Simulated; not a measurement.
# Response to strain in MgO

The parent structure is MgO in the rock salt structure (space group Fm-3m, No. 225; a = 4.254 Å). Axes: x, y, z lie along the cube axes.

Strains are applied to the cell and any free atomic positions relax; under biaxial strain the out-of-plane vector relaxes too.

Levels (PAW): PBE (420 eV, no spin-orbit coupling); PBEsol (420 eV, spin-orbit coupling left out).

The base cell above is that of PBE; each level relaxes its own structures.

Notes on the quantities. energy relative to the base: free energy F.

```csv
case,"energy relative to the base, PBE","energy relative to the base, PBEsol"
"biaxial strain +2.76 %, plane normal [001], relaxed out of plane",+12 meV/atom,+13 meV/atom
isotropic strain −4.62 %,+100 meV/atom,?
isotropic strain +3.74 %,+50 meV/atom,+52 meV/atom
"strain tensor (xx, yy, zz, yz, xz, xy) = (+0.25, +0.47, −0.09, +0.31, +0.22, +0.57) %",+1.1 meV/atom,?
```

**Question.** Some entries are withheld; estimate them.

**Answer.** 
- isotropic strain −4.62 %, energy relative to the base, PBEsol: +102 meV/atom
- strain tensor (xx, yy, zz, yz, xz, xy) = (+0.25, +0.47, −0.09, +0.31, +0.22, +0.57) %, energy relative to the base, PBEsol: +1.1 meV/atom

The two levels differ by at most about 2.9 meV/atom. They put the cases in the same order.

Whether these cells are dynamically stable was not tested. The base started in Pnma and relaxed to Fm-3m at this level.
